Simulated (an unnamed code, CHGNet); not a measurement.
For AlB2-type AlB2, the machine-learned potential CHGNet-r²SCAN (trained on r²SCAN data) gives:

```
Property             Result
------------------  -------
lattice constant a  3.001 Å
c axis length       3.331 Å
```

Task: What does PBE0 (PAW; the unnamed code) give for the same quantities?

Result: 
- lattice constant a: 2.992 Å (decreases by 0.3 %)
- lattice parameter c: 3.269 Å (falls by 1.9 %)

For comparison: lattice constant a 3.006 Å (measured, 300 K, no zero-point or thermal correction, Al-deficient sample, Al0.89B2; as tabulated in Loa et al. (2002), arXiv:cond-mat/0206051); lattice parameter c 3.255 Å (measured, 300 K, no zero-point or thermal correction, Al-deficient sample, Al0.89B2; as tabulated in Loa et al. (2002), arXiv:cond-mat/0206051).

Changes are worked out from the printed values.

Unless a cell is named, each level is at its own relaxed cell (CHGNet-r²SCAN 8.66, PBE0 8.45 Å³/atom).

The unnamed code's density-functional and Hartree–Fock values are scalar-relativistic unless marked +SOC, with PAW data made under PBE.
